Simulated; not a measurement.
Structure of amorphous Si$_{24}$O$_{49}$Ag$_{2}$ (periodic cell):

```xyz
75
Lattice="10.4336 0.0000 0.0000 0.0000 10.4336 0.0000 0.0000 0.0000 10.4336" Properties=species:S:1:pos:R:3 pbc="T T T"
Si     6.9347     9.4647     8.6519
Si     4.1588     4.9309     0.0059
Si     0.3233     1.8603     0.6451
Si     2.7349     0.6612     1.3537
Si     4.8708     6.2367     4.9953
Si     3.8571     5.2430     2.9578
Si     7.4533     6.8832     6.8133
Si     4.2463     9.2564    10.2370
Si     4.2260     0.2804     4.1374
Si     7.9566     9.3397     1.1124
Si     1.4960     0.3458     5.3861
Si     6.4328     2.1339     7.8188
Si     2.2046     7.2403     9.5370
Si    10.3592     1.2394     3.8141
Si     6.9948     4.8405     9.3092
Si     3.4607     3.1178     8.1226
Si     9.7919     4.7929     0.0398
Si     0.7559     6.0254     2.7094
Si     2.4569     5.8335     6.7894
Si     5.3729     8.2927     2.4997
Si     8.8835     2.6213     6.0663
Si     0.6852     1.4130     8.0401
Si     9.9546     5.5789     5.5095
Si     0.6418     8.5920     1.3358
O      4.3849     4.5856     1.6051
O     10.1287     5.8359     3.9187
O      5.5854     5.4605     9.8798
O      0.0232     5.4161     1.4198
O      3.0187     6.0940    10.3762
O      0.0001     5.3642     9.1398
O      7.5517     0.4126     1.3092
O      3.8882     0.3523     0.2243
O      6.8459     3.2528     8.9594
O      3.0231    10.2722     5.2072
O      1.0625     0.1940     6.9780
O      4.9625     9.2548     3.7133
O      3.5670     6.6716     5.8529
O      1.0589     5.5471     6.0384
O      2.2556     5.3620     3.0309
O      3.2601     4.4817     7.2215
O      7.9751     9.0204     9.8609
O      9.8437     2.1516     7.3141
O      4.4331     8.3776     1.1862
O      1.2326     1.8682     4.6834
O      7.2471     5.7261     7.9370
O      6.9144     0.6028     8.2257
O      9.4940     8.8937     1.4951
O      9.2019     4.1822     5.7666
O      3.0374     8.6203     9.4098
O      2.0488     6.8193     7.9936
O      4.7935     2.2783     7.6382
O      5.4783     9.1187     9.2290
O      3.7078     3.5900     9.6702
O      8.1340     5.0592     0.0150
O      7.3163     2.5023     6.4975
O      0.3225    10.1295     4.3591
O      0.2722     0.9990     9.6049
O      0.8785     7.7637    10.3543
O      6.9249     8.2819     1.9878
O      7.2758     8.4196     7.3990
O      4.5421     4.7345     4.3658
O      9.0415     1.8085     4.6293
O     10.2134     1.4184     2.1910
O      1.6089     9.8912     1.3421
O      1.1181     7.6041     2.5359
O      2.0678     2.2944     8.0779
O      6.2884     6.6201     5.6383
O      3.4031     0.7940     2.7976
O      5.2844     1.3198     4.6728
O      1.9353     2.0225     0.9378
O      4.7867     6.7993     3.2851
O      9.9525     3.1854     0.2709
O      8.9446     6.7447     6.1335
Ag     9.4026     7.3278     8.9463
Ag     6.6752     1.1957     3.0577
```

All values below come from PBE, scalar-relativistic without spin-orbit coupling (plane waves to 420 eV, PAW).

Preparation: random packing, a CHGNet melt and quench, and a DFT relaxation. O atoms were pushed apart under 1.9 Å during the dynamics, to hinder bonds among them. The hot cell started wider than the set density and was brought back towards it in steps. It is the lowest in DFT energy of 2 quenches. It is a model cell: composition and starting density were chosen by hand, and all elements were melted together. No dispersion term was used. Its density started from a set value of 2.45 and ended at 2.45 g/cm³. Cooling (nominally 320 K/ps over its main leg) ran many orders faster than in experiment, which tends to leave more defects and strain. A cell of this size samples the disorder only roughly. The volume was held where the preparation left it, at a PBE pressure of -1.4 GPa (tension). Stress components on the final sampling reach 2.3 GPa. Cycles of charging lowered its energy after that relaxation.

Cut-offs for bonds: Si-Si 2.60 Å, Si-O 1.98 Å, Si-Ag 2.82 Å, O-O 1.58 Å, O-Ag 2.53 Å, Ag-Ag 3.19 Å. Two cations that share two anions don't count as bonded, nor two that share one unless they lie closer than Si-Si 2.38 Å, Si-Ag 2.74 Å, Ag-Ag 3.10 Å.

Problem. Give the coordination numbers, mean bond lengths and angles.

Solution. 
```
Quantity                                                         Result
---------------------------------  ------------------------------------
Mean coordination of Si by anions                      4.00 (24 with 4)
Mean coordination of O                       2.06 (46 with 2, 3 with 3)
Mean coordination of Ag by anions             2.50 (1 with 2, 1 with 3)
Mean Si-O bond                     1.645 Å (spread 0.042 Å, 96 counted)
Mean O-Ag bond                      2.255 Å (spread 0.128 Å, 5 counted)
Bond angle at Si                               mean 109.4°, spread 6.4°
Bond angle at O                               mean 137.4°, spread 22.1°
```

Problem. Which atoms depart from the most common coordination of their element?

Solution. O41 has 3 (Si1 1.66 Å, Si10 1.72 Å, Ag74 2.40 Å); O58 has 3 (Si13 1.64 Å, Si24 1.66 Å, Ag74 2.41 Å); O71 has 3 (Si20 1.79 Å, Si5 1.80 Å, Si6 1.84 Å). The two Ag atoms differ, so Ag has no most common coordination: Ag74 has 3, and Ag75 has 2 (O31 2.11 Å, O69 2.14 Å).

Problem. List the pairs of like atoms that count as bonded by the rules above.

Solution. There are none by these rules.

Problem. What Bader charges do the atoms carry, from a run on the zone centre alone?

Solution. Means (range): Si +3.27 e (+3.23 to +3.30), O -1.63 e (-1.66 to -1.43), Ag +0.61 e (+0.58 to +0.64).
```tsv
atom	charge (e)
Si1	+3.29
Si2	+3.29
Si3	+3.27
Si4	+3.28
Si5	+3.24
Si6	+3.24
Si7	+3.28
Si8	+3.29
Si9	+3.25
Si10	+3.23
Si11	+3.23
Si12	+3.29
Si13	+3.29
Si14	+3.23
Si15	+3.28
Si16	+3.29
Si17	+3.26
Si18	+3.29
Si19	+3.30
Si20	+3.26
Si21	+3.29
Si22	+3.28
Si23	+3.30
Si24	+3.29
O25	-1.63
O26	-1.64
O27	-1.65
O28	-1.66
O29	-1.66
O30	-1.47
O31	-1.46
O32	-1.64
O33	-1.64
O34	-1.63
O35	-1.63
O36	-1.65
O37	-1.63
O38	-1.65
O39	-1.64
O40	-1.65
O41	-1.60
O42	-1.65
O43	-1.65
O44	-1.62
O45	-1.65
O46	-1.64
O47	-1.65
O48	-1.65
O49	-1.64
O50	-1.65
O51	-1.63
O52	-1.66
O53	-1.64
O54	-1.64
O55	-1.63
O56	-1.62
O57	-1.62
O58	-1.63
O59	-1.64
O60	-1.63
O61	-1.60
O62	-1.63
O63	-1.63
O64	-1.66
O65	-1.64
O66	-1.65
O67	-1.64
O68	-1.66
O69	-1.43
O70	-1.63
O71	-1.65
O72	-1.65
O73	-1.63
Ag74	+0.64
Ag75	+0.58
```
